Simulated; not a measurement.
Start from PtS₂ in the CdI2 type structure (space group P-3m1, No. 164; a = 3.5595 Å, c = 4.3825 Å; layered; relaxed with 0.1 eV smearing). Axes: x lies along a and z along c of the hexagonal cell.

The values are results of PBEsol-D3(BJ) (PAW; 420 eV plane waves; scalar-relativistic without spin-orbit coupling), not measurements.

Base values:

| Property | Result |
|---|---|
| Band gap | zero |
| Pressure | 0.0 GPa |

Modification: uniaxial strain ε_xx = +2.00 %, all other strain components held at zero, atoms relaxed at fixed cell.

**Question.** How does this affect the largest internal atomic displacement?

**Answer.** The largest internal atomic displacement is 0.018 Å.

**Question.** Estimate the effect on the band gap.

**Answer.** The band gap remains zero.

**Question.** How does this affect the pressure?

**Answer.** The pressure (mean of the normal stresses, compression positive) goes from zero to -2.5 GPa.

**Question.** What happens to the energy relative to the base?

**Answer.** The energy increases by 5.2 meV/atom.

No phonon test of stability was made. The final runs are not spin-polarised. PBEsol-D3(BJ) binds the layers too strongly here: the relaxed c axis is far shorter than the measured one. The zero gap belongs to this compressed layer spacing and is not a property of real bulk PtS₂, which is a semiconductor.
